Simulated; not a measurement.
# InSe: stacking variants

Base system: InSe in the beta-GaS type structure (space group P6_3/mmc, No. 194; a = 4.0166 Å, c = 16.9326 Å; layered, stacked along the Cartesian z axis).

Each stacking is fully relaxed; a/√3 is a third of the long diagonal of a hexagonal layer's cell, and shifts in brackets are in units of the in-plane vectors.

Levels (PAW): r2SCAN+rVV10 (500 eV, no spin-orbit coupling); HSE06 (420 eV, no SOC).

Band gaps by level, all at the geometries relaxed with r2SCAN+rVV10:

| case | r2SCAN+rVV10 | HSE06 |
|---|---|---|
| base | 0.85 eV | 1.20 eV |
| two layers a cell, second turned by 180° and shifted by a/√3 one way, start P6_3/mmc | 0.74 eV | 1.09 eV |
| two layers a cell, second shifted by a/√3 one way, start P-6m2 | 0.80 eV | 1.15 eV |
| one layer a cell, next layer not shifted, start P-6m2 | 1.26 eV | 1.64 eV |
| two layers a cell, second turned by 180° and shifted by a/√3 the other way, start P6_3/mmc | 1.25 eV | 1.64 eV |
| one layer a cell, next layer shifted by a/√3 one way, start R3m | 0.80 eV | 1.15 eV |

Single points use the geometry relaxed with r2SCAN+rVV10. HSE06 gaps are upper bounds (no full band path). Stability against distortions was not tested.
